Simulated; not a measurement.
Band offsets of InAs less GaAs at a (001) junction, both in the zinc blende type on the lattice of InP, plain interfaces, from a 4/16 superlattice relaxed at PBE. Every level ran on that geometry; hybrids on coarser meshes.

Values marked by level come from PBE (plane waves to 420 eV, PAW); HSE06 (plane waves to 420 eV, PAW); HSE06 with spin-orbit coupling (plane waves to 420 eV, PAW). Geometries and values that name no level are of the first. Values not marked SOC have no spin–orbit coupling; PBE gaps are too small against experiment. Its k-point mesh 7×7×1, Fermi–Dirac width 0.01 eV. HSE06 ran on meshes of its own (5×5×4, 5×5×3, 4×4×1, 4×4×3); its edges and gaps are taken over the mesh and over extra points off it, mostly where PBE has its edges.

| level | valence offset (eV) | conduction offset (eV) | alignment |
|---|---|---|---|
| HSE06 | 0.00 | -0.20 | – |
| HSE06+SOC | +0.07 | -0.20 | type I |

Task: Why is there no PBE row?

Result: PBE closes the gap, or all but closes it, in a layer or in the superlattice, so band counts don't tell its edges and its line-up can't be trusted.
